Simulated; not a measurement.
System: Nb₂O₅ (C2/m, No. 12, 7 atoms in the cell; start mp-1595). Method: PBEsol (PAW).

Numerical settings: plane-wave cutoff 520 eV, 10×10×8 k mesh (along the axes of the cell as run), Fermi–Dirac smearing 0.01 eV, no spin polarisation, scalar-relativistic PAW data made under PBE.

Cell (relaxed at this level):

Space group C2/m (No. 12); a = 12.869 Å, b = 3.820 Å, c = 3.958 Å, α = 90.00°, β = 90.66°, γ = 90.00°

```
atom  site  symmetry       x       y       z
----  ----  --------  ------  ------  ------
Nb      4i         m  0.1466  0.0000  0.0624
O       4i         m  0.1489  0.0000  0.5133
O       2a       2/m  0.0000  0.0000  0.0000
O       4i         m  0.1848  0.5000  0.0037
```
(The calculation used a cell of 7 atoms; values per cell refer to that cell.)

**Question.** What does this level give for the band gap, Γ–Γ gap and bulk modulus B0?

**Answer.** 
- band gap = 2.17 eV (on the SCF k mesh)
- Γ–Γ gap = 3.12 eV
- bulk modulus B0 = 159 GPa

Note: the relaxation could not lower the start's symmetry, so the cell can be a saddle point above a distorted one; the bulk modulus is −V dP/dV from two relaxed cells at ±2 % in volume.

Spin–orbit coupling is not included.

Static lattice: no zero-point or thermal effects.

It cost roughly 12 core-minutes of CPU time.

A start named mp-… is a Materials Project structure, which need not be a measured phase.
